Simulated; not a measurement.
ZnO under load (space group P6_3mc), r2SCAN with spin-orbit coupling, rigid bands. Condition of this run: biaxial stress in the c plane of 4.4 GPa (compression positive) (the target of the relaxation). Band gap 1.20 eV, N_c = 2.33e18 cm⁻³ and N_v = 8.21e19 cm⁻³ at 300 K, conductivity masses along y (a = (3.17, 0.00, 0.00) Å; b = (-1.58, 2.74, 0.00) Å; c = (0.00, 0.00, 5.32) Å) of 0.213 mₑ (electrons) and 1.89 mₑ (holes). Take k_BT = 0.02585 eV.

What thermal injection velocity √(2k_BT/πm) limits a ballistic channel along the direction named?

1.17e7 cm/s for electrons and 3.91e6 cm/s for holes, a ratio of √(m_h/m_e) = 2.98, for dilute carriers.

Find the intrinsic carrier density and the intrinsic Fermi level.

n_i = √(N_c N_v) exp(−E_g/2k_BT) = 1.38e19 × exp(−23.21) = 1.2e9 cm⁻³. The level lies (k_BT/2) ln(N_v/N_c) = 46 meV from mid-gap (positive towards the conduction band). Each 0.1 eV added to the gap lowers n_i by a factor of 6.9.

A film of it is 5 nm thick, with its normal along the direction named. Estimate the confinement energies in an infinite well.

ħ²π²/(2m t²) = 0.376 eV·nm²/(m/mₑ × t²) gives 70.6 meV for electrons and 7.96 meV for holes, so the gap would widen to about 1.28 eV. Finite barriers and nonparabolic bands lower this, and with several valleys or bands the heaviest mass along the normal sets the lowest level, not this average.

Rigid bands with the computed gap, which r2SCAN puts far below the measured one in ZnO, so the real intrinsic density is many orders of magnitude lower; masses take one relaxation time for all states. Geometry: cell and atoms relaxed with PBEsol.
